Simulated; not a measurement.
Amorphous Si₃₀N₄₄Ge₃, 77 atoms at 3.15 g/cm³, one PBE-relaxed geometry, zone centre. Methods: PBE, scalar-relativistic without spin-orbit coupling; r2SCAN, scalar-relativistic without spin-orbit coupling; HSE06, scalar-relativistic without spin-orbit coupling. Plane waves to 420 eV (r2SCAN 500 eV); exact exchange is cut at the cell's faces. At PBE the levels at both edges of the gap are localised (band-tail or defect states), and the nearest spread-out levels lie 1.2 eV apart at the zone centre. The higher rungs were started with moments on some atoms, which died out.

It comes from a melt-quench run on a machine-learned potential (CHGNet), relaxed afterwards by DFT. N atoms were pushed apart under 1.9 Å during the dynamics, to hinder bonds among them. The hot cell started wider than the set density and was brought back towards it in steps. It is the lowest in DFT energy of 2 quenches. It is a model cell: composition and starting density were chosen by hand, and all elements were melted together. No dispersion term was used. Its density started from a set value of 3.15 and ended at 3.15 g/cm³. The simulated quench (nominally 380 K/ps over its main leg) is rapid and tends to freeze in more defects than a deposited or slowly cooled glass has. One small periodic cell is one sample of the glass; other quenches scatter about these values. The volume was held where the preparation left it, at a PBE pressure of -0.3 GPa (tension). Stress components on the final sampling reach 3.3 GPa.

The relaxation ran on the zone centre alone. At PBE the level gap is 0.77 eV on a 2×2×2 Γ-centred mesh, and the spacing at the zone centre alone 0.77 eV.

Task: What zone-centre spacing does r2SCAN give, roughly?

Result: 0.98 eV (+0.21 eV against PBE).

Task: What zone-centre spacing does HSE06 give, roughly?

Result: 1.83 eV (+1.06 eV against PBE).

The highest filled and the lowest empty state spread over these numbers of atoms (participation numbers): PBE: 11.2 and 7.1; r2SCAN: 10.2 and 6.5; HSE06: 8.0 and 6.0.
